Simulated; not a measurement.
Take Ta2N in the anti-CdI2 type structure (space group P-3m1, No. 164; a = 3.051 Å, c = 4.799 Å) as the base.

The other end (x = 1) is Ta2Sb (space group P-3m1, No. 164; a hypothetical phase, not in the database extracts checked): 19.22 Å³/atom, gap zero; this end may not be an ambient phase.

Level of theory: PBEsol-D3(BJ), no spin-orbit coupling.

For the base:

* **Shortest interatomic distance**: 4.054 bohr

Perturbation: Sb replaces 50.0 % of the N, ordered in a cell of 6 atoms (starting symmetry P2/m) and fully relaxed.

Starting cell:

```xyz
6
Lattice="-3.2822 0.0000 0.0000 0.0000 0.0000 -5.1631 0.0000 -5.6849 0.0000" Properties=species:S:1:pos:R:3 pbc="T T T"
N      0.0000     0.0000     0.0000
Sb    -1.6411    -2.8425     0.0000
Ta     0.0000    -3.7899    -3.8451
Ta    -1.6411    -0.9475    -3.8451
Ta    -1.6411    -4.7374    -1.3180
Ta     0.0000    -1.8950    -1.3180
```

Question: Estimate the effect on the shortest interatomic distance, mixing energy and deviation of the volume from the linear.

Answer: The shortest interatomic distance drops by 0.133 bohr, from 4.054 bohr to 3.921 bohr; the mixing energy amounts to +0.05 eV/atom (to 0.01 eV only: unlike meshes or grids) (against an end that may be hypothetical); the deviation of the volume from the linear (Vegard-type) interpolation is -0.9 %.

Each cell is one ordered arrangement of few atoms, which overstates ordering effects compared with a random alloy. Stability against distortions was not tested. The final runs are not spin-polarised. An odd electron count without spin: Ta2N and Ta2Sb. Ta2Sb and the mixed cell (5.16, 3.28 and 5.68 Å at the start; 4.60, 2.96 and 7.31 Å and monoclinic once relaxed) both changed shape markedly on relaxing and may have left the parent's structure type.
